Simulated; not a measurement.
A junction of MgSe and KF (rock salt type) with the (110) plane, the lattice of BaO, plain interfaces has a valence offset of -5.01 eV and a conduction offset of +0.20 eV (KF less MgSe; cell of 7/7 layers).

Plane-wave PAW runs of the program at 420 eV without spin–orbit coupling: superlattices relaxed at PBE give the line-up of the potential, and HSE06 the edges of the strained bulks, on coarser meshes and at the points of PBE's edges. Conduction edges are the lowest valleys, and lattices are PBE's, which mostly lie over measured ones. Materials are held in the type named, stable or not, and perovskites are cubic and untilted by symmetry.

The pair is picked from cases where an offset moves by 0.05 eV or more; larger jumps than 0.2 eV per 1 % of strain, or 0.6 eV, are left out as doubtful line-ups.

**Question.** How do they change on going to the lattice of MgSe, all else kept?

**Answer.** The valence offset stays within 0.05 eV, at -5.06 eV, and the conduction offset moves by -0.07 eV to +0.13 eV.
